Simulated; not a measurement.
The reference is SiO$_{2}$ in the rutile structure (space group P4_2/mnm, No. 136).

```
CELL_PARAMETERS angstrom
      4.19455     0.00000     0.00000
      0.00000     4.19455     0.00000
      0.00000     0.00000     2.67846
ATOMIC_POSITIONS crystal
  Si 0.50000 0.50000 0.50000
  Si 0.00000 0.00000 0.00000
  O  0.80606 0.80606 0.50000
  O  0.30606 0.69394 0.00000
  O  0.69394 0.30606 0.00000
  O  0.19394 0.19394 0.50000
```

Levels (PAW): PBEsol (420 eV, no SOC); r2SCAN (500 eV, without spin-orbit coupling).

The geometry is relaxed with PBEsol.

| Item | Value |
|---|---|
| PBEsol pressure | 0.00 GPa |
| PBEsol lowest conduction level above the VBM at special points | Γ 5.35 eV; A 6.97 eV; M 7.19 eV; X 7.50 eV |
| PBEsol gap character | direct at Γ |

Problem. How does going to r2SCAN change the pressure, lowest conduction level above the VBM at special points and gap character?

Solution. The pressure goes from zero to -2.76 GPa; the lowest conduction level above the VBM at special points goes from Γ 5.35 eV; A 6.97 eV; M 7.19 eV; X 7.50 eV to Γ 6.36 eV; A 8.08 eV; M 8.30 eV; X 8.58 eV; the gap character stays direct at Γ.

Single points use the geometry relaxed with PBEsol. Their cutoffs differ, which shifts pressures a little. No phonon test of stability was made.
